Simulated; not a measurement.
A structure of MoS2 on MoS2 (MoS2 trigonal-prismatic (1H); facing atoms over hollows or bridges) off equilibrium:

```xyz
6
Lattice="3.1540 0.0000 0.0000 -1.5770 2.7314 0.0000 0.0000 0.0000 27.5400" Properties=species:S:1:pos:R:3 pbc="T T T"
S      1.5770     0.9105     9.0000
Mo     0.0000     1.8209    10.5600
S      1.5770     0.9105    12.1200
S      0.5257     1.8209    15.4200
Mo     2.1026     0.9105    16.9800
S      0.5257     1.8209    18.5400
```

These are PBE+D3(BJ) (plane waves to 420 eV, PAW) values and carry that method's errors. Scalar-relativistic, without spin–orbit coupling; the runs are not spin-polarised. Its k-point mesh 12×12×1, Fermi–Dirac width 0.01 eV. A dipole correction is on.

What forces act on the atoms (eV/Å, in the order given)?


| atom | Fx | Fy | Fz |
|---|---|---|---|
| S1 | -0.002 | 0.000 | -0.133 |
| Mo2 | 0.012 | -0.003 | 0.041 |
| S3 | 0.020 | -0.010 | 0.179 |
| S4 | -0.020 | 0.010 | -0.179 |
| Mo5 | -0.012 | 0.003 | -0.041 |
| S6 | 0.002 | 0.000 | 0.133 |
